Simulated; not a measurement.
Cl on the 1x1 (100) surface of rock-salt MgO (cut with top plane Mg + O), one in a 2x2 cell, started at the site 'bridge Mg-O (span 2.1 Å)'

Host crystal: rock-salt MgO, with a band gap (PBE, scalar-relativistic without spin-orbit coupling).

These are r2SCAN, at the PBE geometry and the start's symmetry (plane waves to 500 eV, PAW) values and carry that method's errors.

Slab: 33 atoms, 6.4 Å thick at the start under the adsorbate (thin: gaps and levels are the slab's own); k 3x3x1, smearing 0.01 eV, dipole-corrected; single point; on the structure that PBE left under its start's symmetry; spin-polarised, ending with about 1.0 μB a cell; orders that need a larger cell were not tried, no spin-orbit, no U, no dispersion correction. The program's check for a lower electronic state was not made. At the end it sits between an O and a Mg atom, and the unpaired spin is shared between Cl and that O. In PBE it is, or lies within 0.03 eV of, the lowest of the starts that converged; the order may differ at this level.

```json
{
 "adsorption energy against ½ Cl2(g) at the same level": "-0.034 eV",
 "change_of_the_step_from_the_bottom_to_the_top_vacuum_level_against_the_clean_slab": "1.65 eV",
 "height of the binding atom over the mean of the host atoms within 0.3 Å of the top one": "2.247 Å",
 "magnetic_moment_of_the_cell": "1.00 μB",
 "nearest_host_atoms_of_the_binding_atom": "O at 2.42 Å, Mg at 2.62 Å, Mg at 3.18 Å",
 "cost": "around 5 core-minutes (rough)"
}
```

A negative adsorption energy means that the adsorbate is more stable on the surface than in its reference.
